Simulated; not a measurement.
Base system: SnSe in the GeS type structure (space group Pnma, No. 62; a = 11.230 Å, b = 4.112 Å, c = 4.237 Å).

Method: PBEsol-D3(BJ) (plane waves to 420 eV, PAW, spin-orbit coupling left out).

One change was made to it. Results:

The band gap goes from 0.21 eV to zero; the volume per atom drops by 8.53 Å³, from 24.46 Å³ to 15.93 Å³.

### Question
What was done to the base?
A) pressure 4.2 GPa
B) pressure 60 GPa
C) pressure 1.8 GPa
D) pressure 30 GPa
E) pressure 18 GPa

### Answer
B, pressure 60 GPa. For comparison, the volume per atom in the other runs: pressure 1.8 GPa gives 23.59 Å³; pressure 30 GPa gives 18.36 Å³; pressure 4.2 GPa gives 22.67 Å³; pressure 18 GPa gives 19.82 Å³.

The mesh was chosen for an insulator and is coarse for the gapless case. From pressure 60 GPa on, the axis ratios lie over 15 % from the base's, so the cell there is far from its starting form. Load acts through the strain it causes; cell and atoms are relaxed under it. Stability against distortions was not tested. No other phases were tried under pressure. All final runs are without spin polarisation. Along this pressure series the structure jumps between pressure 1.8 GPa and pressure 4.2 GPa; cells beyond that are another form of it. The program warned that a D3 coordination switch lies within reach, so dispersion energies are less smooth here. The zero or small gap of SnSe can change with the level of theory.

The program is an electronic-structure code.
